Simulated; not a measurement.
Input:

End structure of the (21-30) surface of TiB2 in its 1x1 cell (cut with top plane B, bottom plane B), outermost plane spacing 0.33 Å in the ideal cut:

```yaml
crystal:
  lattice:
    - [3.22311, 0.00000, 0.00000]
    - [0.00000, 8.02255, 0.00000]
    - [0.00000, 0.00000, 27.00000]
  atoms:
    - { symbol: B, position: [0.50000, 0.44343, 0.30594] }
    - { symbol: Ti, position: [0.00000, 0.64134, 0.31488] }
    - { symbol: B, position: [0.50000, 0.85776, 0.33045] }
    - { symbol: B, position: [0.50000, 0.06196, 0.34137] }
    - { symbol: Ti, position: [0.00000, 0.28685, 0.35075] }
    - { symbol: B, position: [0.50000, 0.49935, 0.36587] }
    - { symbol: B, position: [0.50000, 0.71378, 0.37695] }
    - { symbol: Ti, position: [0.00000, 0.92747, 0.38836] }
    - { symbol: B, position: [0.50000, 0.14432, 0.40045] }
    - { symbol: B, position: [0.50000, 0.35670, 0.41406] }
    - { symbol: Ti, position: [0.00000, 0.57107, 0.42661] }
    - { symbol: B, position: [0.50000, 0.78581, 0.43885] }
    - { symbol: B, position: [0.50000, 0.00081, 0.45039] }
    - { symbol: Ti, position: [0.00000, 0.21453, 0.46291] }
    - { symbol: B, position: [0.50000, 0.42821, 0.47557] }
    - { symbol: B, position: [0.50000, 0.64286, 0.48797] }
    - { symbol: Ti, position: [0.00000, 0.85714, 0.50000] }
    - { symbol: B, position: [0.50000, 0.07143, 0.51203] }
    - { symbol: B, position: [0.50000, 0.28608, 0.52443] }
    - { symbol: Ti, position: [0.00000, 0.49975, 0.53709] }
    - { symbol: B, position: [0.50000, 0.71348, 0.54961] }
    - { symbol: B, position: [0.50000, 0.92847, 0.56115] }
    - { symbol: Ti, position: [0.00000, 0.14322, 0.57339] }
    - { symbol: B, position: [0.50000, 0.35759, 0.58594] }
    - { symbol: B, position: [0.50000, 0.56996, 0.59955] }
    - { symbol: Ti, position: [0.00000, 0.78682, 0.61164] }
    - { symbol: B, position: [0.50000, 0.00051, 0.62305] }
    - { symbol: B, position: [0.50000, 0.21494, 0.63413] }
    - { symbol: Ti, position: [0.00000, 0.42744, 0.64925] }
    - { symbol: B, position: [0.50000, 0.65232, 0.65863] }
    - { symbol: B, position: [0.50000, 0.85653, 0.66955] }
    - { symbol: Ti, position: [0.00000, 0.07294, 0.68512] }
    - { symbol: B, position: [0.50000, 0.27085, 0.69406] }
```

Set-up: 33 atoms, B22Ti11, 10.6 Å thick at the start; mesh 12x5x1; 0.1 eV smearing; dipole correction on; all atoms relaxed; start symmetry kept, larger cells not searched; no spin, no spin-orbit, no U.

Q: Predict the surface energy (mean of both faces) from PBE run with an electronic-structure code.

A: 4.35 J/m²

Q: What work function of the top face does PBE give?

A: 5.02 eV
